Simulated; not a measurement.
A series of runs on the (111) slab of Pd (cut from a parent of space group no. 225; 12 atoms in the cell)

```
CELL_PARAMETERS angstrom
      5.57425     0.00000     0.00000
      2.78712     4.82744     0.00000
      0.00000     0.00000    18.52330
ATOMIC_POSITIONS crystal
  Pd 0.71667 0.71667 0.37790
  Pd 0.21667 0.21667 0.37790
  Pd 0.71667 0.21667 0.37790
  Pd 0.21667 0.71667 0.37790
  Pd 0.38333 0.38333 0.50000
  Pd 0.88333 0.88333 0.50000
  Pd 0.38333 0.88333 0.50000
  Pd 0.88333 0.38333 0.50000
  Pd 0.05000 0.05000 0.62210
  Pd 0.55000 0.55000 0.62210
  Pd 0.05000 0.55000 0.62210
  Pd 0.55000 0.05000 0.62210
```

Base run A: PBE, PAW files, self-consistent single point.

Its settings: kpoints.mp_grid.grid = 7 7 1; hamiltonian.xc = pbe; hamiltonian.pseudopotentials = {kind: paw} (the program's default PAW files); scf.occupations.method = cold; scf.occupations.width = 0.1 eV; efield.axis = 3; efield.dipole_correction = true.

The starting cell comes from a database of computed structures (which also holds hypothetical and non-ambient phases and stackings), without a prior relaxation at this level. The slab is cut from that crystal, and its faces are unrelaxed. Its lattice was rescaled in the plane by a random factor within 2.5 % of one. Spin polarisation is off.

Runs:
- B: hamiltonian.xc: pbe → lda [LDA (PW92)]
- C: hamiltonian.xc: pbe → pbesol [PBEsol]
- D: hamiltonian.xc: pbe → rpbe [RPBE]
- E: hamiltonian.xc: pbe → revpbe [revPBE]
- F: hamiltonian.xc: pbe → blyp [BLYP]
- G: hamiltonian.xc: pbe → r2scan [r2SCAN]

Problem. What does run D change against A?

Solution. The largest force goes from 0.090 to 0.288 eV/Å. In both runs it pushes the outer layers outwards.

Problem. What does run B change against A?

Solution. The largest force goes from 0.090 to 0.548 eV/Å, and its direction reverses: the outer layers are pushed outwards in A and inwards in B.

Problem. What does run G change against A?

Solution. The largest force goes from 0.090 to 0.061 eV/Å, and its direction reverses: the outer layers are pushed outwards in A and inwards in G.

| run | largest force (eV/Å) |
|---|---|
| A | 0.090 |
| B | 0.548 |
| C | 0.308 |
| D | 0.288 |
| E | 0.232 |
| F | 0.524 |
| G | 0.061 |

The table gives magnitudes. The force on the outer layers points outwards in A, D, E and F, and inwards in B, C and G.

Keys are those of the program.
